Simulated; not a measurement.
Start of a relaxation of Hf-slab on MoSSe (a run towards one local minimum of the spacing) (MoSSe trigonal-prismatic (1H); with Se of the lower layer towards Hf of the upper; layers strained to one cell):

```yaml
crystal:
  lattice:
    - [3.21714, 0.00000, 0.00000]
    - [-1.60857, 2.78612, 0.00000]
    - [0.00000, 0.00000, 31.65000]
  atoms:
    - { symbol: S, position: [0.66667, 0.33333, 0.28436] }
    - { symbol: Mo, position: [0.33333, 0.66667, 0.33270] }
    - { symbol: Se, position: [0.66667, 0.33333, 0.38705] }
    - { symbol: Hf, position: [0.33333, 0.66667, 0.47867] }
    - { symbol: Hf, position: [0.00000, 0.00000, 0.55766] }
    - { symbol: Hf, position: [0.33333, 0.66667, 0.63665] }
    - { symbol: Hf, position: [0.00000, 0.00000, 0.71564] }
```

Calculation: PBE (plane waves to 420 eV, PAW). Scalar-relativistic, without spin–orbit coupling; the runs are not spin-polarised. Its k-point mesh 15×15×1, Fermi–Dirac width 0.05 eV. A dipole correction is on.

No dispersion term is added. Held fixed: the whole cell; x and y of atoms 6, 7 are held; free forces relaxed under 0.012 eV/Å.

Task: What does it relax into, and how much energy is released?

Result: The energy falls by 0.476 eV, and the end has space group P3m1, which the start had and the run cannot lower; the largest move of an atom within the cell is 0.528 Å (Se3).

```yaml
crystal:
  lattice:
    - [3.21714, 0.00000, 0.00000]
    - [-1.60857, 2.78612, 0.00000]
    - [0.00000, 0.00000, 31.65000]
  atoms:
    - { symbol: S, position: [0.66667, 0.33333, 0.29684] }
    - { symbol: Mo, position: [0.33333, 0.66667, 0.34511] }
    - { symbol: Se, position: [0.66667, 0.33333, 0.40372] }
    - { symbol: Hf, position: [0.33333, 0.66667, 0.46887] }
    - { symbol: Hf, position: [0.00000, 0.00000, 0.54543] }
    - { symbol: Hf, position: [0.33333, 0.66667, 0.62912] }
    - { symbol: Hf, position: [0.00000, 0.00000, 0.70363] }
```
